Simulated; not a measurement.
Surface energy of the (112) surface of NbP in its 1x1 cell (cut with top plane 2 P, bottom plane 2 Nb), outermost plane spacing 0.36 Å in the ideal cut, worked from total energies, which count from the potentials' own zero.

Calculation: PBE (plane waves to 420 eV, PAW).

Model: 24-atom slab, Nb12P12, 11.3 Å thick at the start, 8x6x1 mesh, Fermi-Dirac 0.1 eV, dipole correction, all atoms relaxed; symmetry of the start imposed; no spin, no spin-orbit, no U.

| quantity | value |
|---|---|
| slab, Nb12P12 | -63712.7413 eV |
| bulk cell, Nb2P2, on the slab's in-plane mesh | -10620.0686 eV |
| area of one face | 29.276 Å² |

Question: What surface energy follows, as the mean over the slab's two faces?

Answer: the slab holds N = 6 bulk cells, so E(slab) − N·E(bulk) = 7.670 eV. Divided by 2A = 58.55 Å² this is 131.0 meV/Å², and with 1 eV/Å² = 16.02 J/m², γ = 2.10 J/m².
